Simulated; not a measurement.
Base system: Li in the bcc (W type) structure (space group Im-3m, No. 229; a = 3.4343 Å; relaxed with 0.1 eV smearing). Axes: x, y, z lie along the cube axes.

Calculations: PBEsol, spin-orbit coupling left out.

Strains are applied to the cell and any free atomic positions relax.

One change was made to it. Results:

```json
[
 {"quantity": "pressure (mean of the normal stresses, compression positive)", "base": "0.0 GPa", "after": "0.0 GPa"},
 {"quantity": "shortest interatomic distance", "base": "5.620 bohr", "after": "5.588 bohr"}
]
```

Task: What was done to the base?
A) tensor shear ε_xy = +0.86 %
B) tensor shear ε_xy = +1.43 %
C) tensor shear ε_xy = +1.71 %
D) tensor shear ε_xy = +0.29 %

Result: A, tensor shear ε_xy = +0.86 %. For comparison, the shortest interatomic distance in the other runs: tensor shear ε_xy = +0.29 % gives 5.610 bohr; tensor shear ε_xy = +1.43 % gives 5.567 bohr; tensor shear ε_xy = +1.71 % gives 5.556 bohr.

Whether these cells are dynamically stable was not tested.
